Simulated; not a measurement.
# KBr: response to strain

Base system: KBr in the rock salt structure (space group Fm-3m, No. 225).

```xyz
2
Lattice="0.0000 3.2745 3.2745 3.2745 0.0000 3.2745 3.2745 3.2745 0.0000" Properties=species:S:1:pos:R:3 pbc="T T T"
K      0.0000     0.0000     0.0000
Br     3.2745     3.2745     3.2745
```

Cartesian axes are those of the cell as printed.

Strains are applied to the cell and any free atomic positions relax; under biaxial strain the out-of-plane vector relaxes too.

All numbers come from an electronic-structure code, PBEsol, PAW, cutoff 420 eV, scalar-relativistic without spin-orbit coupling.

Notes on the quantities. energy relative to the base: free energy F.

```csv
case,electron mass,band gap,energy relative to the base,ratio −ε⊥/ε∥
base,0.37 mₑ (at Γ),4.34 eV,0 meV/atom,–
"biaxial strain −2.50 %, plane normal [001], relaxed out of plane","0.34 mₑ out of plane, 0.37 mₑ in plane (at Γ)",4.44 eV,+6.3 meV/atom,0.27
"biaxial strain −2.00 %, plane normal [001], relaxed out of plane","0.35 mₑ out of plane, 0.37 mₑ in plane (at Γ)",4.42 eV,+3.9 meV/atom,0.27
"biaxial strain −1.50 %, plane normal [001], relaxed out of plane",–,4.40 eV,+2.2 meV/atom,0.28
"biaxial strain −1.00 %, plane normal [001], relaxed out of plane",0.37 mₑ (at Γ),4.38 eV,+1.0 meV/atom,0.29
"biaxial strain −0.50 %, plane normal [001], relaxed out of plane",0.37 mₑ (at Γ),4.36 eV,+0.2 meV/atom,–
"biaxial strain +0.50 %, plane normal [001], relaxed out of plane",0.37 mₑ (at Γ),4.31 eV,+0.2 meV/atom,–
"biaxial strain +1.00 %, plane normal [001], relaxed out of plane",0.37 mₑ (at Γ),4.29 eV,+0.8 meV/atom,0.24
"biaxial strain +1.50 %, plane normal [001], relaxed out of plane",0.37 mₑ (at Γ),4.27 eV,+1.8 meV/atom,0.24
"biaxial strain +2.50 %, plane normal [001], relaxed out of plane","0.39 mₑ out of plane, 0.37 mₑ in plane (at Γ)",4.22 eV,+4.8 meV/atom,0.25
```

Effective masses come from finite differences of ±0.01 Å⁻¹. No phonon test of stability was made.
